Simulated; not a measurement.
A self-consistent single point of HfSi₂ (Cmcm, 6 atoms in the cell) with the unnamed code.

Level of theory: PBEsol, default PAW files made with PBE (plane waves; the unnamed code).

```
HfSi2
1.0
    1.84418    -7.37912     0.00000
    1.84418     7.37912     0.00000
    0.00000     0.00000     3.69020
Hf Si
2 4
Cartesian
  1.84418  -5.81858   0.92255
  1.84418   5.81858   2.76765
  1.84418   3.68646   0.92255
  1.84418  -3.68646   2.76765
  1.84418   0.77968   2.76765
  1.84418  -0.77968   0.92255
```

Reference input (self-consistent single point, DFT, PBE, plane waves, default PAW files): kpoints.mp_grid.grid = 7 7 7; hamiltonian.xc = pbe; hamiltonian.pseudopotentials = {kind: paw} (the program's default PAW files); scf.occupations.method = gaussian; scf.occupations.width = 0.01 Ry. This run's input differs from it in these lines:

Unnamed-code input:
```diff
@@ -16,3 +16,3 @@
 hamiltonian:
-  xc: pbe
+  xc: pbesol
   pseudopotentials: { kind: paw }
```

Log, with long lists cut:

```
SCF iter   1: F=—  HF=-33685.904269 eV  |F-HF|=—  |Δ(HF+E_count)|=         —  Δρ=4.55e-3  dr2=6.20e-2  ethr=1.77e-3  ⟨swp⟩=6.3  Hψ=10105  notcnv=0
all-band conjugate gradients solve this SCF's bands
preconditioner: auto → Kerker (q_TF=auto, 2.557 Å⁻¹)
SCF iter   2: F=—  HF=-33685.897033 eV  |F-HF|=—  |Δ(HF+E_count)|=   7.24e-3  Δρ=2.60e-3  dr2=2.15e-2  ethr=9.11e-5  ⟨swp⟩=1.0  Hψ=3141  notcnv=0  defer=1
   [... lines left out ...]
SCF iter   5: F=—  HF=-33685.893537 eV  |F-HF|=—  |Δ(HF+E_count)|=   1.53e-4  Δρ=9.68e-5  dr2=3.20e-5  ethr=3.86e-7  ⟨swp⟩=2.0  Hψ=4565  notcnv=0  defer=1
SCF iter   6: F=—  HF=-33685.893515 eV  |F-HF|=—  |Δ(HF+E_count)|=   2.26e-5  Δρ=3.54e-5  dr2=1.87e-6  ethr=4.70e-8  ⟨swp⟩=2.0  Hψ=4713  notcnv=0  defer=1
SCF iter   7: F=—  HF=-33685.893515 eV  |F-HF|=—  |Δ(HF+E_count)|=   6.27e-8  Δρ=1.13e-5  dr2=3.15e-7  ethr=2.74e-9  ⟨swp⟩=2.0  Hψ=4701  notcnv=0  defer=1
SCF iter   8: F=-33685.893515 eV  HF=-33685.893515 eV  |F-HF|=9.12e-9  |Δ(HF+E_count)|=   7.53e-8  Δρ=3.01e-6  dr2=9.27e-9  ethr=1.47e-10  ⟨swp⟩=9.0  Hψ=11206  notcnv=0
SCF 1 converged in 8 iterations: F = -33685.893515 eV  dr2 = 9.27e-9
Free energy (F): -33685.893515 eV
Internal energy: -33685.883295 eV  (E = F + TS)
E sigma→0 (E₀):  -33685.888405 eV
Entropy (-TS):   -0.010220 eV (-1.703 meV/atom)
Fermi energy:    14.974935 eV
--- Forces (eV/Å), atoms counted from 1 ---
  atom   1  Hf    -0.00000000     0.05882077     0.00000000
  atom   2  Hf     0.00000000    -0.05882077     0.00000000
  atom   3  Si     0.00000000     0.01981525     0.00000000
  atom   4  Si    -0.00000000    -0.01981525     0.00000000
  atom   5  Si     0.00000000     0.14116332     0.00000000
  atom   6  Si    -0.00000000    -0.14116332     0.00000000
--- Stress (GPa, compression-positive) ---
       -5.978844      -0.000000       0.000000
       -0.000000      -6.458465       0.000000
        0.000000       0.000000      -6.717017
  P = ⅓ Tr σ = -6.3848 GPa (-63.848 kbar)
  The stress holds the Pulay correction. Without it, at fixed plane waves, as pw.x and ABINIT print it: P = -6.4209 GPa
```

The run converged in 8 iterations. Against the reference run the pressure goes from -2.49 to -6.38 GPa and the largest force goes from 0.114 to 0.141 eV/Å.

The starting cell comes from a database of computed structures (which also holds hypothetical and non-ambient phases and stackings), without a prior relaxation at this level. Its lattice was rescaled by a random factor within 2.5 % of one. With a pressure of about -6 GPa the cell is away from its equilibrium volume at this level. The unnamed code's pressure includes its estimate of the finite-basis (Pulay) stress.
